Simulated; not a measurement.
GaAs under a change: 2 layers

Start from GaAs in the zinc blende structure (space group F-43m, No. 216; a = 5.667 Å). Axes: x, y, z lie along the cube axes.

The change: a free-standing slab of 2 layers (4 atoms, 2 a layer) is cut normal to [110], with 15 Å of vacuum and the in-plane cell held at bulk.

Method: r2SCAN, PAW, 500 eV (no spin-orbit coupling). k-mesh 8×6×1 (Γ-centred); smearing 0.05 eV (Fermi–Dirac), for the changed cell.

The layer's space group (with vacuum) amounts to Pmn2_1 (No. 31) and the shortest interatomic distance shrinks by 0.0663 Å to 2.387 Å. The band gap rises by 0.94 eV, from 0.96 eV to 1.90 eV and the gap character comes out as indirect, Γ → Γ–Z (67 % along; Z is the in-plane point (0, 1/2, 0) of the cell below). The smallest direct gap goes up by 1.15 eV, from 0.96 eV to 2.11 eV and the valence-band top at Γ (three highest levels, from the VBM) becomes 0.00, -1.12, -1.70 eV (base: 0.00, 0.00, 0.00 eV). The excess energy per area of both faces (slab less bulk energy over the cell's area: twice a surface energy) comes out as 1.13 J/m².

Final structure (here z is the slab's normal, [110] of the bulk, and y a cube axis):

```
CELL_PARAMETERS angstrom
      4.00696     0.00000     0.00000
      0.00000     5.66670     0.00000
      0.00000     0.00000    17.00348
ATOMIC_POSITIONS crystal
  As 0.75000 0.46271 0.42736
  Ga 0.25000 0.28729 0.48312
  As 0.25000 0.96271 0.57264
  Ga 0.75000 0.78729 0.51688
```

Slab and bulk use different k-meshes, which limits the precision of the excess energy. Whether these cells are dynamically stable was not tested. k-point labels follow each cell's own Brillouin zone.
